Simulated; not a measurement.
A short convergence ladder for InP (R3m, 2 atoms in the cell)

```
CELL_PARAMETERS angstrom
      0.00000     2.92619     2.92619
      2.92619     0.00000     2.92619
      2.92619     2.92619     0.00000
ATOMIC_POSITIONS crystal
  In 0.00493 0.00493 0.00493
  P  0.25000 0.25000 0.25000
```

Base method: LDA (PW92), PAW files made with PBE (plane waves).

Base settings: basis.ecutwfc = 420 eV; kpoints.mp_grid.grid = 7 7 7; hamiltonian.xc = lda; hamiltonian.pseudopotentials = {kind: paw} (the program's default PAW files); scf.occupations.method = fermi_dirac; scf.occupations.width = 0.02 eV.

**The width of Fermi-Dirac smearing**

The mesh stays at the base's, so the ladder's end is converged at best in this setting alone.

Only quantities that move along the ladder and can be compared are tabulated.

| scf.occupations.width | free energy less the last step's (meV/atom) | pressure (GPa) | largest difference of a force vector from the last step's (eV/Å) |
|---|---|---|---|
| 1 eV | -411.54 | 3.27 | 0.071 |
| 0.5 eV | -40.15 | -0.14 | 0.023 |
| 0.2 eV | -1.01 | -0.78 | 0.002 |
| 0.1 eV | 0.00 | -0.84 | 0.000 |

Widest scf.occupations.width that holds the forces within 0.01 eV/Å of the last step, with all finer ones: 0.2 eV; the step before is off by 0.023 eV/Å.

Widest scf.occupations.width that holds the free energy within 5 meV/atom of the last step, with all finer ones: 0.2 eV; the step before is off by 40 meV/atom.

Widest scf.occupations.width that holds the pressure within 0.5 GPa of the last step, with all finer ones: 0.2 eV; the step before is off by 0.70 GPa.

On the base run: the starting cell has typed, rounded lattice constants, without a prior relaxation at this level. Its lattice was rescaled by up to half a per cent. One atom was moved a little off its site on purpose. The program's pressure includes its estimate of the finite-basis (Pulay) stress.

Keys are those of the program.
